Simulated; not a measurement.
Start of a relaxation of GaN/Al0.125Ga0.875N zinc blende (001) superlattice on GaN (GaN held in this type, which need not be the stable form; the alloy is one fixed pattern in a 16-atom cell, repeated, and so ordered):

```xyz
96
Lattice="6.4327 0.0000 0.0000 0.0000 6.4327 0.0000 0.0000 0.0000 27.1956" Properties=species:S:1:pos:R:3 pbc="T T T"
Ga     0.0000     0.0000     0.0000
Ga     0.0000     3.2163     0.0000
Ga     3.2163     0.0000     0.0000
Ga     3.2163     3.2163     0.0000
N      1.6082     0.0000     1.1371
N      1.6082     3.2163     1.1371
N      4.8245     0.0000     1.1371
N      4.8245     3.2163     1.1371
Ga     1.6082     1.6082     2.2743
Ga     1.6082     4.8245     2.2743
Ga     4.8245     1.6082     2.2743
Ga     4.8245     4.8245     2.2743
N      0.0000     1.6082     3.4114
N      0.0000     4.8245     3.4114
N      3.2163     1.6082     3.4114
N      3.2163     4.8245     3.4114
Ga     0.0000     0.0000     4.5485
Ga     0.0000     3.2163     4.5485
Ga     3.2163     0.0000     4.5485
Ga     3.2163     3.2163     4.5485
N      1.6082     0.0000     5.6857
N      1.6082     3.2163     5.6857
N      4.8245     0.0000     5.6857
N      4.8245     3.2163     5.6857
Ga     1.6082     1.6082     6.8228
Ga     1.6082     4.8245     6.8228
Ga     4.8245     1.6082     6.8228
Ga     4.8245     4.8245     6.8228
N      0.0000     1.6082     7.9599
N      0.0000     4.8245     7.9599
N      3.2163     1.6082     7.9599
N      3.2163     4.8245     7.9599
Ga     0.0000     0.0000     9.0971
Ga     0.0000     3.2163     9.0971
Ga     3.2163     0.0000     9.0971
Ga     3.2163     3.2163     9.0971
N      1.6082     0.0000    10.2342
N      1.6082     3.2163    10.2342
N      4.8245     0.0000    10.2342
N      4.8245     3.2163    10.2342
Ga     1.6082     1.6082    11.3713
Ga     1.6082     4.8245    11.3713
Ga     4.8245     1.6082    11.3713
Ga     4.8245     4.8245    11.3713
N      0.0000     1.6082    12.5085
N      0.0000     4.8245    12.5085
N      3.2163     1.6082    12.5085
N      3.2163     4.8245    12.5085
Ga     0.0000     0.0000    13.6456
Ga     0.0000     3.2163    13.6456
Ga     3.2163     0.0000    13.6456
Ga     3.2163     3.2163    13.6456
N      1.6082     0.0000    14.7747
N      1.6082     3.2163    14.7747
N      4.8245     0.0000    14.7747
N      4.8245     3.2163    14.7747
Ga     1.6082     1.6082    15.9039
Ga     1.6082     4.8245    15.9039
Al     4.8245     1.6082    15.9039
Ga     4.8245     4.8245    15.9039
N      0.0000     1.6082    17.0331
N      0.0000     4.8245    17.0331
N      3.2163     1.6082    17.0331
N      3.2163     4.8245    17.0331
Ga     0.0000     0.0000    18.1623
Ga     0.0000     3.2163    18.1623
Ga     3.2163     0.0000    18.1623
Ga     3.2163     3.2163    18.1623
N      1.6082     0.0000    19.2914
N      1.6082     3.2163    19.2914
N      4.8245     0.0000    19.2914
N      4.8245     3.2163    19.2914
Ga     1.6082     1.6082    20.4206
Ga     1.6082     4.8245    20.4206
Al     4.8245     1.6082    20.4206
Ga     4.8245     4.8245    20.4206
N      0.0000     1.6082    21.5498
N      0.0000     4.8245    21.5498
N      3.2163     1.6082    21.5498
N      3.2163     4.8245    21.5498
Ga     0.0000     0.0000    22.6789
Ga     0.0000     3.2163    22.6789
Ga     3.2163     0.0000    22.6789
Ga     3.2163     3.2163    22.6789
N      1.6082     0.0000    23.8081
N      1.6082     3.2163    23.8081
N      4.8245     0.0000    23.8081
N      4.8245     3.2163    23.8081
Ga     1.6082     1.6082    24.9372
Ga     1.6082     4.8245    24.9372
Al     4.8245     1.6082    24.9372
Ga     4.8245     4.8245    24.9372
N      0.0000     1.6082    26.0664
N      0.0000     4.8245    26.0664
N      3.2163     1.6082    26.0664
N      3.2163     4.8245    26.0664
```

These are PBE (plane waves to 420 eV, PAW) values and carry that method's errors. Spin–orbit coupling is left out. Its k-point mesh 4×4×1, Fermi–Dirac width 0.01 eV.

Held fixed: cell quantities a, b, angles; free forces relaxed under 0.025 eV/Å.

Q: What does it relax into, and how much energy is released?

A: The energy falls by 0.300 eV, and the end has space group P-4m2, which the start had and the run cannot lower.

```xyz
96
Lattice="6.4327 0.0000 0.0000 0.0000 6.4327 0.0000 0.0000 0.0000 27.1764" Properties=species:S:1:pos:R:3 pbc="T T T"
Ga    -0.0041     0.0059    -0.0048
Ga    -0.0041     3.2104    -0.0048
Ga     3.2205     0.0059    -0.0048
Ga     3.2205     3.2104    -0.0048
N      1.6082     0.0052     1.1277
N      1.6082     3.2112     1.1277
N      4.8245     0.0009     1.1378
N      4.8245     3.2155     1.1378
Ga     1.6082     1.6082     2.2706
Ga     1.6082     4.8245     2.2632
Ga     4.8245     1.6082     2.2740
Ga     4.8245     4.8245     2.2711
N      0.0009     1.6082     3.4085
N      0.0021     4.8245     3.4050
N      3.2154     1.6082     3.4085
N      3.2142     4.8245     3.4050
Ga     0.0008    -0.0006     4.5438
Ga     0.0008     3.2169     4.5438
Ga     3.2155    -0.0006     4.5438
Ga     3.2155     3.2169     4.5438
N      1.6082    -0.0002     5.6815
N      1.6082     3.2165     5.6815
N      4.8245    -0.0003     5.6803
N      4.8245     3.2167     5.6803
Ga     1.6082     1.6082     6.8180
Ga     1.6082     4.8245     6.8180
Ga     4.8245     1.6082     6.8180
Ga     4.8245     4.8245     6.8179
N      0.0003     1.6082     7.9556
N      0.0002     4.8245     7.9545
N      3.2160     1.6082     7.9556
N      3.2162     4.8245     7.9545
Ga     0.0006    -0.0008     9.0921
Ga     0.0006     3.2171     9.0921
Ga     3.2157    -0.0008     9.0921
Ga     3.2157     3.2171     9.0921
N      1.6082    -0.0021    10.2310
N      1.6082     3.2185    10.2310
N      4.8245    -0.0009    10.2274
N      4.8245     3.2173    10.2274
Ga     1.6082     1.6082    11.3648
Ga     1.6082     4.8245    11.3728
Ga     4.8245     1.6082    11.3620
Ga     4.8245     4.8245    11.3653
N     -0.0009     1.6082    12.4982
N     -0.0052     4.8245    12.5082
N      3.2172     1.6082    12.4982
N      3.2215     4.8245    12.5082
Ga    -0.0059     0.0041    13.6407
Ga    -0.0059     3.2122    13.6407
Ga     3.2222     0.0041    13.6407
Ga     3.2222     3.2122    13.6407
N      1.6082    -0.0020    14.7662
N      1.6082     3.2184    14.7662
N      4.8245     0.0388    14.7956
N      4.8245     3.1775    14.7956
Ga     1.6082     1.6082    15.8965
Ga     1.6082     4.8245    15.9024
Al     4.8245     1.6082    15.8912
Ga     4.8245     4.8245    15.8926
N     -0.0407     1.6082    16.9884
N     -0.0053     4.8245    17.0320
N      3.2570     1.6082    16.9884
N      3.2217     4.8245    17.0320
Ga    -0.0109     0.0108    18.1509
Ga    -0.0109     3.2055    18.1509
Ga     3.2273     0.0108    18.1509
Ga     3.2273     3.2055    18.1509
N      1.6082     0.0034    19.2712
N      1.6082     3.2129    19.2712
N      4.8245     0.0401    19.3119
N      4.8245     3.1762    19.3119
Ga     1.6082     1.6082    20.4080
Ga     1.6082     4.8245    20.4062
Al     4.8245     1.6082    20.4062
Ga     4.8245     4.8245    20.4043
N     -0.0401     1.6082    21.5004
N     -0.0034     4.8245    21.5412
N      3.2564     1.6082    21.5004
N      3.2197     4.8245    21.5412
Ga    -0.0108     0.0109    22.6614
Ga    -0.0108     3.2054    22.6614
Ga     3.2271     0.0109    22.6614
Ga     3.2271     3.2054    22.6614
N      1.6082     0.0053    23.7803
N      1.6082     3.2110    23.7803
N      4.8245     0.0407    23.8239
N      4.8245     3.1757    23.8239
Ga     1.6082     1.6082    24.9197
Ga     1.6082     4.8245    24.9099
Al     4.8245     1.6082    24.9211
Ga     4.8245     4.8245    24.9158
N     -0.0388     1.6082    26.0167
N      0.0020     4.8245    26.0461
N      3.2551     1.6082    26.0167
N      3.2143     4.8245    26.0461
```
